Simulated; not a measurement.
Seebeck coefficient (μV/K, mean over directions) of n-type CaZrF6 (Fm-3m) against carrier density, PBEsol, rigid bands. Computed gap 7.01 eV; densities at which minority carriers matter at this gap, or further valleys turn the trend, are left out. Conductivity mass 3.6 mₑ (harmonic mean over directions), N_c = 1.0e21 cm⁻³ at 300 K.

| electron density | 300 K | 500 K |
|---|---|---|
| 1e16 cm⁻³ | [?] | -1228 |
| 1e17 cm⁻³ | [?] | -1029 |
| 1e18 cm⁻³ | -790 | -831 |
| 3e18 cm⁻³ | [?] | -736 |
| 1e19 cm⁻³ | -592 | -632 |
| 3e19 cm⁻³ | -497 | -538 |
| 1e20 cm⁻³ | -394 | -434 |
| 3e20 cm⁻³ | -300 | -339 |
| 1e21 cm⁻³ | -199 | -236 |

Some entries are withheld; supply them.


- 1e16 cm⁻³, 300 K: -1187
- 1e17 cm⁻³, 300 K: -989
- 3e18 cm⁻³, 300 K: -696

Rigid bands with a gap fixed in temperature, one relaxation time for all states, no polarons or phonon drag, and whether or not such doping can be reached. Spin-orbit coupling is left out.

Computed structure with no diffraction record at hand here (it may be known, metastable or hypothetical): CaZrF6 (Fm-3m).
